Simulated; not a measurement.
Consider Al-vacancy pair (Al on one host Ru site, one Ru site vacant) in hcp Ru, neutral cell. The step: the Al atom itself jumps into the vacancy (Al-vacancy distance between ideal sites 2.66 Å throughout); the atom moves 2.51 Å along (-0.64, -0.32, 0.47) of the unit cell; the moving atom starts with neighbours 2 Ru at 2.64, 2 Ru at 2.70, Ru at 2.72, 4 Ru at 2.74, 2 Ru at 2.78 Å and ends with 2 Ru at 2.64, 2 Ru at 2.70, Ru at 2.72, 4 Ru at 2.74, 2 Ru at 2.78 Å. DFT values are from the program (plane-wave PAW, 420 eV unless said) in a cell of 36 host sites, spin-restricted, static, with no finite-size correction. Forms of the defect that were not tried may lie lower. For the PBE band: the saddle point's order was not checked, and it lies on a symmetry element of the cell, where a band can be held.

| Level | Forward barrier (eV) | Cost of the band or of the saddle's single point |
|---|---|---|
| CHGNet universal potential (has no charge state), its own band | 0.42 | - |
| PBE, a 2×2×2 k-point mesh shifted by half a step along c, band relaxed | 0.76 | roughly 30 core-minutes |
| PBE, a 4×4×4 k-point mesh shifted by half a step along c, same geometries | 0.79 | around 11 core-minutes (rough) |
| r2SCAN at 500 eV, a 2×2×2 k-point mesh shifted by half a step along c, same geometries | ? | about 5 core-minutes (a rough figure) |

Q: Fill in the missing entries.

A: 
- r2SCAN at 500 eV, a 2×2×2 k-point mesh shifted by half a step along c, same geometries, Forward barrier (eV): 0.75

The program is a code for electronic structure.
